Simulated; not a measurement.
The parent structure is CdTe in the zinc blende structure (space group F-43m, No. 216; a = 6.4892 Å).

Levels (PAW): PBEsol (420 eV, spin-orbit coupling left out); r2SCAN (500 eV, scalar-relativistic without spin-orbit coupling).

Its gap is 0.65 eV with PBEsol and 1.27 eV with r2SCAN.

Perturbation: hydrostatic tension (pressure −2 GPa).

With PBEsol the gap becomes 0.49 eV.

Task: If the r2SCAN correction stayed the same, what would the r2SCAN gap be, and what does the r2SCAN run give?

Result: A rigid correction of +0.62 eV gives 1.11 eV. The r2SCAN run gives 1.09 eV, so the two effects roughly add.

Single points use the geometry relaxed with PBEsol. With Te present, leaving out spin-orbit coupling can change the band edges. Load acts through the strain it causes; cell and atoms are relaxed under it. No phonon test of stability was made.
